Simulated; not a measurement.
```
CELL_PARAMETERS angstrom
      3.12198     0.00000     0.00000
     -1.56099     2.70371     0.00000
      0.00000     0.00000    17.67933
ATOMIC_POSITIONS crystal
  Al 0.00000 0.00000 0.99933
  N  0.00000 0.00000 0.10716
  Al 0.66667 0.33333 0.14169
  N  0.66667 0.33333 0.25015
  Al 0.33333 0.66667 0.28528
  N  0.33333 0.66667 0.39371
  Al 0.00000 0.00000 0.42880
  N  0.00000 0.00000 0.53660
  Al 0.33333 0.66667 0.57110
  N  0.33333 0.66667 0.67894
  Al 0.00000 0.00000 0.71346
  N  0.00000 0.00000 0.82191
  Al 0.66667 0.33333 0.85703
  N  0.66667 0.33333 0.96483
```

Computed with PBE (plane waves to 420 eV, PAW). Spin–orbit coupling is left out; PBE gaps are too small against experiment. Its k-point mesh 9×9×2, Fermi–Dirac width 0.01 eV.

Q: Which polytype is this, and how does it compare with the cubic form?

A: AlN 7H (hcchhch), stacking ACBABAC, hexagonality 57 %, space group P3m1 (a stacking that need not occur in nature); -11.6 meV/atom against 3C, layer spacing over a = 0.8090 (ideal 0.8165).
